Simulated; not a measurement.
Consider a periodic stack without vacuum, rock-salt ZrN (0 0 1) on antifluorite Mg2Si (0 0 1) (film strained to the substrate, started from cuts of the bulks and a machine-learned relaxation; slabs Mg10Si6 and N8Zr8, which can lie off the formulas): substrate slab Mg10Si6, film N8Zr8, surface cells [[1, 0], [1, 1]] and [[0, -1], [2, 1]], film strained by -2.1 and -2.1 %, outermost planes Si/Si and NZr/NZr as cut, which need not be the usual terminations and can put a slab off its formula. Its start:

```
Mg5Zr4N4Si3
1.0
    4.49948     0.00000     0.03272
    0.00000     4.49948     0.00000
    2.07510     2.24974    27.54768
Mg Si N Zr
10 6 8 8
Cartesian
  2.26039   4.49948   2.90964
  4.49233   2.24974   2.92522
  2.31618   4.49948   9.34466
  4.55934   2.24974   9.36087
  4.56902   2.24974   6.13698
  2.28892   4.49948   6.12493
  1.99473   4.49948  15.68851
  4.33844   2.24974  15.73955
  4.50948   2.24974  12.56210
  2.30686   4.49948  12.54393
  4.51852   4.49948   4.60864
  2.24689   2.24974   1.51727
  4.54952   4.49948  10.95279
  2.31055   2.24974   7.76442
  4.19076   4.49947  17.23588
  2.16757   2.24974  14.07396
  4.01819   2.24975  21.41861
  1.76550   4.49948  21.39586
  1.80531   2.24974  19.25791
  4.05744   4.49948  19.29029
  3.95476   2.24974  26.10174
  6.23661   4.49948  26.10243
  6.22734   2.24974  24.02587
  3.98580   4.49948  23.95180
  1.76512   2.24974  21.49064
  4.01384   4.49948  21.53324
  4.05242   2.24974  19.07891
  1.81579   4.49948  19.05037
  6.20343   2.24974  26.32796
  3.97179   4.49948  26.36301
  3.98117   2.24974  23.86253
  6.23611   4.49948  23.87575
```

The start was prepared with a machine-learned potential, and the result is one local minimum, with the in-plane cell held and forces under 0.04 eV/Å; the film can end far from its bulk form.

These are PBE (plane waves to 420 eV, PAW) values and carry that method's errors. Spin–orbit coupling is left out; the runs are not spin-polarised; PBE gaps are too small against experiment. Its k-point mesh 7×7×1, Fermi–Dirac width 0.05 eV.

**Question.** Predict the relaxed interface.

**Answer.** 
| Property | Value |
|---|---|
| interface area | 20.2 Å² |
| period | 26.80 Å |
| heights between the nearest atoms of the two slabs at the two interfaces | 1.83 and 1.98 Å |
| Si–Zr contacts across the interfaces within 1.22 times the sum of covalent radii | 8, mean 2.95 Å |
| Mg–Zr contacts across the interfaces within 1.22 times the sum of covalent radii | 4, mean 3.47 Å |
| N–Si contacts across the interfaces within 1.22 times the sum of covalent radii | 1, mean 1.92 Å |
| estimate of the barrier | withheld, since the Fermi level falls at or inside a band of the host, which a slab this thin can't settle |
| slope of the mean potential energy in the substrate | -3.3 MV/cm × e |
